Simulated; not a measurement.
# Step by step: surface energy of the Rh(111) slab, the mean of its two faces

Subject: the surface energy of the Rh(111) slab, the mean of its two faces. Reaction: 5 Rh (fcc) → cell A.

A: a slab of Rh (fcc, Fm-3m) cut along (111), 5 atoms, hexagonal cell of 2.71 Å (6.4 Å²), symmetry P-3m1 within 0.02 Å, 8.8 Å thick under 16 Å of vacuum, in-plane vectors held at the crystal's; planes from bottom to top: Rh × 5; all atoms within 0.5 Å of the crystal's sites, in a cell too small to show a reconstruction; spin state with PBE: run without spin.

Setting: static, neutral cells (PAW) whose structures rest at the PBE level. The program runs with its PAW set soft_1. Other levels take these structures. The lattices are those relaxed with PBE, so at other levels the solids can be strained, which adds to the spread.

Total energies of the cells in eV, at zero smearing width. They compare only within one column; the weights balance every element.

| cell | atoms | weight | r2SCAN+D4 | RPBE |
|---|---|---|---|---|
| A: Rh(111) slab | 5 | +1 | -32075.85360 | -32050.65548 |
| Rh (fcc) | 1 | −5 | -6415.58600 | -6410.41738 |

r2SCAN+D4: (-32075.85360) − 5 × (-6415.58600) = 2.0764 eV; dividing by 2 × 6.359 Å² and converting at 16.022 J/m² per eV/Å² gives 2.62 J/m².

RPBE: (-32050.65548) − 5 × (-6410.41738) = 1.4314 eV; dividing by 2 × 6.359 Å² and converting at 16.022 J/m² per eV/Å² gives 1.80 J/m².
